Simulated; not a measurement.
BiOF (P4/nmm, No. 129) was calculated with G0W0@PBEsol (hard PAW, contour deformation, complete-basis limit).

Numerical settings: largest k mesh 6×6×4 (not extrapolated in the mesh).

Cell (measured lattice):

```xyz
6
Lattice="3.7560 0.0000 0.0000 0.0000 3.7560 0.0000 0.0000 0.0000 6.2340" Properties=species:S:1:pos:R:3 pbc="T T T"
Bi     0.0000     1.8780     1.2948
Bi     1.8780     0.0000     4.9392
F      0.0000     1.8780     4.0671
F      1.8780     0.0000     2.1669
O      0.0000     0.0000     0.0000
O      1.8780     1.8780     0.0000
```

**Question.** Estimate the band gap that the calculation returns.

**Answer.** 
- band gap = 4.72 eV

Note: filled d or f shells below the valence bands can shift G0W0 gaps through exchange with them, which wasn't tested here; cell and atoms aren't relaxed at this level; the gap holds a correction of +0.45 eV to the complete basis.

Spin–orbit coupling is not included; with these elements it can move the gap by several tenths of an eV or more.

The computed numbers hold no vibrational or temperature effects.

The program is a quantum-chemistry and plane-wave code.
